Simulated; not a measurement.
# Antifluorite Li2Te

Calculation: PBE0+SOC (plane waves, PAW).

Run with plane-wave cutoff 460 eV, 6×6×6 k mesh, Fermi–Dirac smearing 0.01 eV, PAW data made under PBE.

Cell: measured lattice: a = b = c = 6.5168 Å, α = β = γ = 90.00°.

```
Property                                                                     Result
-------------------------------------------  --------------------------------------
band gap                                     3.55 eV (on the SCF k mesh) (indirect)
smallest direct gap on the k points sampled                                 4.32 eV
```

Note: cell and atoms aren't relaxed at this level (pressure -0.4 GPa).

The computed numbers hold no vibrational or temperature effects.

It cost about 6 core-minutes (a rough figure) of CPU time.

The program is an electronic-structure code.
